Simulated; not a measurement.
Defect migration in fcc Cu: Cu vacancy, neutral cell. The step: a nearby Cu atom hops onto the vacant site; the atom moves 2.52 Å along (0.00, 0.49, -0.49) of the unit cell; the moving atom starts with neighbours 4 Cu at 2.55, 6 Cu at 2.57, Cu at 2.58 Å and ends with 4 Cu at 2.55, 6 Cu at 2.57, Cu at 2.59 Å. DFT values are from the program (plane-wave PAW, 420 eV unless said) in a cell of 32 host sites, spin-restricted, static, with no finite-size correction. Forms of the defect that were not tried may lie lower. For the PBE band: the saddle point's order was not checked, and it lies on a symmetry element of the cell, where a band can be held. The 2×2×2 mesh is too coarse for this metal, as the two PBE rows show: barriers on it, r2SCAN's too, are not converged, and a small difference between functionals on it may not last on a denser mesh.

| Level | Forward barrier (eV) | Cost of the band or of the saddle's single point |
|---|---|---|
| CHGNet universal potential (has no charge state), its own band | 0.56 | - |
| PBE, a 2×2×2 k-point mesh shifted by half a step, band relaxed | 0.61 | very roughly 17 core-minutes |
| PBE, a 4×4×4 k-point mesh shifted by half a step, same geometries | 0.75 | roughly 7 core-minutes |
| r2SCAN at 500 eV, a 2×2×2 k-point mesh shifted by half a step, same geometries | [?] | about 2.9 core-minutes (a rough figure) |

Task: What belongs in the gaps?

Result: 
- r2SCAN at 500 eV, a 2×2×2 k-point mesh shifted by half a step, same geometries, Forward barrier (eV): 0.59

The program is an electronic-structure code.
